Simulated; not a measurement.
## Alloy series in PbZrO3

Start from PbZrO3 in the cubic perovskite structure (space group Pm-3m, No. 221; a cell from a computed database, its experimental status unchecked).

PbZrO3 is modelled in the cubic space group Pm-3m (No. 221), the cubic perovskite structure, Pearson symbol cP5. Conventional cell: a = b = c = 4.1413 Å, α = β = γ = 90.00°. Zr on 1a sees 6 O at 2.071 Å (octahedral). Pb on 1b is coordinated by no neighbour by this rule. O on 3d is coordinated by 2 Zr at 2.071 Å (linear). (Neighbours: up to the widest gap in distance over summed covalent radii, below 1.35, at either atom; cation-cation and far metal-metal contacts left out.)

The other end (x = 1) is ZrPbTe3 (space group Pm-3m, No. 221; a hypothetical phase, not in the database extracts checked): 33.90 Å³/atom, gap zero; this end may not be an ambient phase.

Te replaces a fraction x of O; each row is one arrangement (x, atoms in the cell, starting space group or random), relaxed in cell and positions within its starting symmetry.

Level of theory: PBEsol (plane waves to 420 eV, PAW, no spin-orbit coupling).

Notes on the quantities. mixing energy: to 0.01 eV only: unlike meshes or grids; against two ends held cubic, one of them hypothetical, so a negative value can come from distortions that the ends were not allowed and does not show that mixing is favoured.

| change | shortest interatomic distance | mixing energy | density |
|---|---|---|---|
| base | 2.071 Å | – | 8.10 g/cm³ |
| x(Te) = 0.333, 10 atoms, P4_2/mmc | 1.980 Å | +0.58 eV/atom | 7.05 g/cm³ |
| x(Te) = 0.5, 10 atoms, Pmmm | 1.985 Å | +0.12 eV/atom | 7.06 g/cm³ |
| x(Te) = 0.667, 10 atoms, Imma | 1.953 Å | -0.12 eV/atom | 7.24 g/cm³ |
| x(Te) = 0.667, 10 atoms, P4/mmm | 2.491 Å | +0.47 eV/atom | 6.62 g/cm³ |

Each cell is one ordered arrangement of few atoms, which overstates ordering effects compared with a random alloy. Spin-orbit coupling, missing from the scalar runs, can matter with Pb and Te. Whether these cells are dynamically stable was not tested. All final runs are without spin polarisation. Many cubic perovskites are stable only at high temperature; tilts and polar distortions were not tested. ZrPbTe3 has a high density of states at the Fermi level and may be magnetic at this level. Under x(Te) = 0.333, 10 atoms, P4_2/mmc and x(Te) = 0.5, 10 atoms, Pmmm the cell changed shape so far that it is another structure. A zero or small gap of ZrPbTeO2 and Zr2Pb2Te3O3 can be the functional's error rather than a property of the material.

The program is a code for electronic structure.
